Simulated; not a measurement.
Consider this model of silicon, C on a Si site. The frame is taken from a snapshot of dynamics held at 250 K (mean kinetic temperature of the stretch 252 K), run with the CHGNet potential and a short-range wall. The name is that of the starting crystal, which the dynamics can distort; the cell is held at a set size, which can lie a per cent or two off the relaxed lattice, and any defect was built in by hand and is neutral. The stretch lasted under a few ps.

```xyz
64
Lattice="10.8542 0.0000 0.0000 0.0000 10.8542 0.0000 0.0000 0.0000 10.8542" Properties=species:S:1:pos:R:3 pbc="T T T"
Si     0.0845    10.8380     2.6840
Si     1.4458     3.9613     1.4238
Si     0.0187     2.7690    10.8514
Si     1.4647     1.3678     4.0794
Si     2.9303     0.0849     0.0331
Si     4.1235     4.0398     4.1733
Si     2.9639     2.7095     2.7003
Si     4.3445     1.5972     1.1363
Si    10.8253     0.0965     8.3170
Si     1.4170     3.9778     6.7345
Si    10.7101     2.6029     5.3929
Si     1.5005     1.3758     9.6034
Si     2.6102    10.8141     5.5414
Si     4.2889     3.9340     9.6132
Si     2.8132     2.8590     8.1483
Si     4.0033     1.3503     6.8430
Si    10.8473     5.4713     2.6843
Si     1.3625     9.4512     1.2474
Si    10.6749     8.1354    10.8534
Si     1.5603     6.6433     4.0310
Si     2.6487     5.2948    10.8104
Si     3.9607     9.5589     4.0588
Si     2.6006     8.1751     2.6377
Si     4.0532     6.6728     1.4323
Si     0.1125     5.3060     8.0210
Si     1.2334     9.5739     6.8648
Si     0.1289     8.1923     5.2464
Si     1.3338     6.6589     9.2845
Si     2.8137     5.3328     5.4871
Si     4.0877     9.4956     9.4927
Si     2.6865     8.1639     8.1153
Si     4.1341     6.7071     6.7940
Si     5.4081     0.1234     2.6592
Si     6.6720     3.9592     1.0676
C      5.5189     2.7439    10.7667
Si     6.6561     1.4476     4.2129
Si     8.0697     0.0338    10.8353
Si     9.4543     4.0957     4.0555
Si     7.9848     2.8020     2.7254
Si     9.5657     1.3864     1.3541
Si     5.4283     0.0456     8.1603
Si     6.6871     4.0901     6.8182
Si     5.4415     2.6696     5.5372
Si     6.6829     1.5747     9.6294
Si     8.1177     0.0606     5.4067
Si     9.4528     4.1469     9.4845
Si     8.0359     2.7557     8.1751
Si     9.3589     1.3161     6.9210
Si     5.4060     5.1560     2.5845
Si     6.7439     9.5547     1.3490
Si     5.3119     8.0661     0.1010
Si     6.7195     6.6845     4.0156
Si     8.2482     5.4565     0.0378
Si     9.5366     9.5924     4.0659
Si     8.0779     8.1753     2.7149
Si     9.5160     6.8351     1.4970
Si     5.4188     5.4267     8.2896
Si     6.6246     9.4475     6.7158
Si     5.3983     8.0981     5.3783
Si     6.8272     6.7716     9.5708
Si     8.1391     5.4219     5.5188
Si     9.3670     9.5230     9.5283
Si     8.2002     8.1889     8.0170
Si     9.5218     6.7710     6.6104
```

Computed with PBE, scalar-relativistic without spin-orbit coupling (plane waves to 420 eV, PAW). Sampling: a 2×2×2 Γ-centred mesh; Fermi-Dirac width 0.01 eV; collinear spin, started from moments on atoms next to the defect (it ended at a net 0.0 μB; no other start was tried, so the spin state can be metastable).

**Question.** What static pressure (without the ions' kinetic part) does the frame have on this sampling and cutoff?

**Answer.** 0.65 GPa

**Question.** What forces act on the atoms?

**Answer.** 
| atom | Fx | Fy | Fz |
|---|---|---|---|
| Si1 | 0.13 | 0.50 | -0.17 |
| Si2 | -0.88 | 0.72 | 0.03 |
| Si3 | 0.06 | -0.30 | -0.10 |
| Si4 | -0.52 | -0.23 | -0.48 |
| Si5 | -0.86 | -0.53 | 0.12 |
| Si6 | 0.66 | -0.52 | -0.53 |
| Si7 | -1.04 | -0.29 | 0.13 |
| Si8 | 0.58 | 0.26 | -0.08 |
| Si9 | 0.08 | -0.35 | -0.19 |
| Si10 | -0.76 | -0.45 | -0.79 |
| Si11 | 0.93 | 0.29 | 0.23 |
| Si12 | -0.50 | 0.82 | -0.74 |
| Si13 | 0.76 | 0.60 | -0.50 |
| Si14 | -0.27 | -0.27 | 1.12 |
| Si15 | -0.08 | -1.51 | 0.89 |
| Si16 | 0.11 | -0.18 | -0.13 |
| Si17 | 1.22 | -1.31 | 0.92 |
| Si18 | -0.32 | 0.99 | -0.35 |
| Si19 | 1.54 | -0.46 | -0.96 |
| Si20 | -1.30 | 0.90 | 0.08 |
| Si21 | 1.00 | 0.59 | 0.07 |
| Si22 | 0.16 | -0.24 | -0.32 |
| Si23 | 1.58 | -0.80 | 0.58 |
| Si24 | -1.11 | 0.04 | -0.36 |
| Si25 | -2.11 | 0.45 | -0.49 |
| Si26 | -0.22 | -0.85 | 0.07 |
| Si27 | -0.32 | -0.78 | 0.95 |
| Si28 | 0.27 | 1.18 | 2.09 |
| Si29 | -0.45 | 0.51 | -0.03 |
| Si30 | 0.14 | -0.43 | 0.00 |
| Si31 | 0.22 | -0.13 | -0.31 |
| Si32 | -0.53 | 0.83 | 0.63 |
| Si33 | 0.04 | -0.16 | 0.67 |
| Si34 | 0.14 | -0.89 | -0.07 |
| C35 | -0.35 | 0.09 | 0.08 |
| Si36 | 1.64 | -1.09 | -2.07 |
| Si37 | -0.03 | 1.01 | 0.64 |
| Si38 | -0.16 | 0.27 | -0.03 |
| Si39 | 0.50 | -0.85 | -0.58 |
| Si40 | -1.01 | -0.10 | 0.39 |
| Si41 | 0.06 | 0.11 | 0.39 |
| Si42 | 0.64 | 0.50 | 0.43 |
| Si43 | -1.51 | 0.71 | 0.69 |
| Si44 | -0.70 | -0.60 | 0.31 |
| Si45 | -0.60 | -0.80 | 0.48 |
| Si46 | 1.17 | -0.71 | -0.61 |
| Si47 | 0.23 | 0.56 | 0.26 |
| Si48 | 0.70 | 0.15 | -0.31 |
| Si49 | 0.16 | 1.43 | 0.78 |
| Si50 | -0.31 | -0.55 | 0.07 |
| Si51 | 1.06 | 0.45 | -0.65 |
| Si52 | 0.49 | -0.18 | -0.22 |
| Si53 | -0.95 | 0.22 | 0.29 |
| Si54 | -0.45 | -0.50 | -0.50 |
| Si55 | 0.02 | 0.30 | 0.76 |
| Si56 | -0.76 | 0.07 | -0.68 |
| Si57 | 0.60 | 0.06 | -0.49 |
| Si58 | 1.75 | 0.96 | 0.44 |
| Si59 | -0.80 | -0.36 | -0.92 |
| Si60 | 0.32 | 1.06 | -0.38 |
| Si61 | -1.08 | -0.57 | -1.40 |
| Si62 | 0.44 | 0.13 | -0.63 |
| Si63 | -0.91 | -0.72 | 0.28 |
| Si64 | 1.50 | 0.95 | 1.19 |
(forces in eV/Å)
